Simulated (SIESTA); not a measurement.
Worked example: relaxation of cell and atoms of Bi (R-3m, 2 atoms in the cell) in SIESTA.

Method: GGA PBEsol, numerical atomic orbitals DZP, PseudoDojo PBEsol standard norm-conserving potentials (rewritten from UPF to PSML) (SIESTA).

The change in words: atoms on their sites; MeshCutoff: 350 Ry → 700 Ry; MD.TypeOfRun: default → CG; MD.Steps: default → 40; MD.MaxForceTol: default → 0.02 eV/Ang; MD.VariableCell: default → true; MD.MaxStressTol: default → 0.05 GPa. Reference geometry:
```
CELL_PARAMETERS angstrom
      4.14499    -2.26363     0.00000
      4.14499     2.26363     0.00000
      2.90880     0.00000     3.72073
ATOMIC_POSITIONS crystal
  Bi 0.23824 0.23824 0.23824
  Bi 0.76600 0.76600 0.76600
```

Reference input (self-consistent single point, DFT, GGA PBEsol, numerical atomic orbitals DZP, PseudoDojo PBEsol standard norm-conserving potentials (rewritten from UPF to PSML)): XC.functional = GGA; XC.authors = PBEsol; potentials = PseudoDojo PBEsol standard; PAO.BasisSize = DZP; PAO.EnergyShift = 0.01 Ry; MeshCutoff = 350 Ry; kgrid.MonkhorstPack = 3 3 3; OccupationFunction = MP; OccupationMPOrder = 0; ElectronicTemperature = 100 meV; MaxSCFIterations = 150; SCF.Mixer.Method = Pulay. This run's input differs from it in these lines:

```diff
@@ -17,3 +17,3 @@
 %block AtomicCoordinatesAndAtomicSpecies
-     0.564910125    0.000000000    0.187688077  1
+     0.554863305   -0.000000000    0.184350080  1
      1.816347400   -0.000000000    0.603470775  1
@@ -25,3 +25,3 @@
 PAO.EnergyShift              0.01 Ry
-MeshCutoff                   350 Ry
+MeshCutoff                   700 Ry
 %block kgrid.MonkhorstPack
@@ -41,2 +41,7 @@
 Diag.ParallelOverK           true
+MD.TypeOfRun                 CG
+MD.Steps                     40
+MD.MaxForceTol               0.02 eV/Ang
+MD.VariableCell              true
+MD.MaxStressTol              0.05 GPa
 WriteForces                  true
```

Output, abridged:

```
        iscf     Eharris(eV)        E_KS(eV)     FreeEng(eV)     dDmax    Ef(eV) dHmax(eV)
   scf:    1    -4445.818338    -4443.180438    -4443.180438  0.504951 -3.197420  2.758673
   scf:    2    -4443.422526    -4443.304664    -4443.304664  0.029098 -3.298631  1.977514
   scf:    3    -4443.520061    -4443.429624    -4443.429624  0.060811 -3.354525  0.060195
   scf:    4    -4443.430565    -4443.430229    -4443.430229  0.003462 -3.425399  0.046017
   scf:    5    -4443.430266    -4443.430275    -4443.430275  0.002495 -3.376502  0.030044
   scf:    6    -4443.430331    -4443.430308    -4443.430308  0.001039 -3.397433  0.002432
   scf:    7    -4443.430309    -4443.430309    -4443.430309  0.000063 -3.396310  0.000646
SCF Convergence by DM+H criterion
max |DM_out - DM_in|         :     0.0000631050
max |H_out - H_in|      (eV) :     0.0006458636
SCF cycle converged after 7 iterations

Using DM_out to compute the final energy and forces

siesta: E_KS(eV) =            -4443.4303

siesta: E_KS - E_eggbox =     -4443.4303

siesta: Atomic forces (eV/Ang):
     1    0.111522    0.000000    0.037051
     2   -0.111522    0.000000   -0.037051
   Tot    0.000000    0.000000    0.000000
   Max    0.111522
   Res    0.067847    sqrt( Sum f_i^2 / 3N )
   Max    0.111522    constrained

Stress tensor Voigt[x,y,z,yz,xz,xy] (kbar):        6.53       -8.60       -6.93        0.00        5.03        0.00
(Free)E + p*V (eV/cell)    -4443.2995
Target enthalpy (eV/cell)    -4443.4303

siesta: Stress tensor (static) (eV/Ang**3):
   [... lines left out ...]
siesta: Pressure (static):          3.00259742  kBar
siesta: Pressure (total):          3.00259742  kBar
No target stress found, assuming hydrostatic MD.TargetPressure.
Target stress (kBar)
outcell: Cell volume (Ang**3)        :     69.4495
        iscf     Eharris(eV)        E_KS(eV)     FreeEng(eV)     dDmax    Ef(eV) dHmax(eV)
siesta: Pressure (static):         -0.10672852  kBar
siesta: Pressure (total):         -0.10672852  kBar
outcell: Cell volume (Ang**3)        :     69.4495
siesta: FreeEng =     -4443.443806
   [... lines left out ...]
siesta:     0.000166   -0.000000    0.000053
siesta:    -0.000000    0.000008   -0.000000
siesta:     0.000053   -0.000000    0.000025

siesta: Cell volume =         69.449536 Ang**3

siesta: Pressure (static):
siesta:                Solid            Molecule  Units
siesta:          -0.00000073         -0.00000106  Ry/Bohr**3
siesta:          -0.00006661         -0.00009766  eV/Ang**3
siesta:          -0.10672852         -0.15647539  kBar
```

The run converged. 

Summary of the result:
| Quantity | Value |
|---|---|
| Free energy E − TS | -4443.4438 eV |
| Highest filled level on the k-point mesh (on the code's own zero) | -4.20 eV |
| Spacing of filled and empty levels on the 3 × 3 × 3 k-point mesh (not a real gap) | 1.40 eV |
| Pressure | -0.01 GPa |
| Largest force (vector length) | 0.001 eV/Å |
| Final cell | a = b = c = 4.633 Å, α = β = γ = 59.45° |
| Final volume per atom | 34.72 Å³ |
| Relaxation steps | 17 |

The starting cell has typed, rounded lattice constants, without a prior relaxation at this level. Its lattice was rescaled by up to half a per cent. Spin-orbit coupling is off. Bismuth is a semimetal: the 3 × 3 × 3 mesh misses the small pockets where its bands overlap, so the apparent gap is an artefact of the mesh. The relaxed cell and atomic positions aren't converged with respect to k-points either. Values carry the incompleteness of an atom-centred basis.

Cost on one core of a shared machine: roughly 6 min.
